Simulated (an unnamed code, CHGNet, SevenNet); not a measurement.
**PbI2 (R-3m, No. 166): properties by level of theory**

```csv
level (code),equilibrium lattice constant a (Å),lattice parameter c (Å)
CHGNet 0.3.0 (CHGNet),4.648,23.779
CHGNet-r²SCAN (CHGNet),4.621,22.176
SevenNet-0 (SevenNet),4.678,23.815
SevenNet-l3i5 (SevenNet),4.678,23.663
LDA (unnamed code),4.463,20.626
PBE (unnamed code),4.675,23.569
```

Caveats: the cell comes from a level without a dispersion term, which matters for the spacing of layers, chains or molecules (LDA, PBE). The unnamed code's density-functional and Hartree–Fock values are scalar-relativistic unless marked +SOC, with PAW data made under PBE.

Computed values are for the static lattice.

The unnamed code is a first-principles code.
